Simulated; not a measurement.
The parent structure is NbC in the rock salt structure (space group Fm-3m, No. 225; a = 4.482 Å). Axes: x, y, z lie along the cube axes.

Calculations: r2SCAN (PAW; 500 eV plane waves; no SOC).

Before the change:

```
Item                             Value
-----------------------------  -------
Shortest interatomic distance  2.241 Å
```

It is then changed as follows: a free-standing slab of 5 layers (10 atoms, 2 a layer) is cut normal to the z axis, with 15 Å of vacuum and the in-plane cell held at bulk.

Problem. Predict the new change of the spacing d23 from its bulk value of 2.241 Å.

Solution. The change of the spacing d23 from its bulk value of 2.241 Å amounts to +0.1 %.

Problem. What does the calculation give for the excess energy per area of both faces after the change?

Solution. The excess energy per area of both faces (slab less bulk energy over the cell's area: twice a surface energy) amounts to 3.1 J/m² (uncertain by up to 0.2 J/m²).

Problem. How does this affect the shortest interatomic distance?

Solution. The shortest interatomic distance decreases by 0.143 Å (2.241 Å → 2.098 Å).

Problem. How does this affect the change of the spacing d12 from its bulk value of 2.241 Å?

Solution. The change of the spacing d12 from its bulk value of 2.241 Å comes out as -2.0 %.

The excess energy carries the mismatch between the slab's and the bulk's meshes. No phonon test of stability was made. All final runs are without spin polarisation. An odd electron count without spin: NbC.
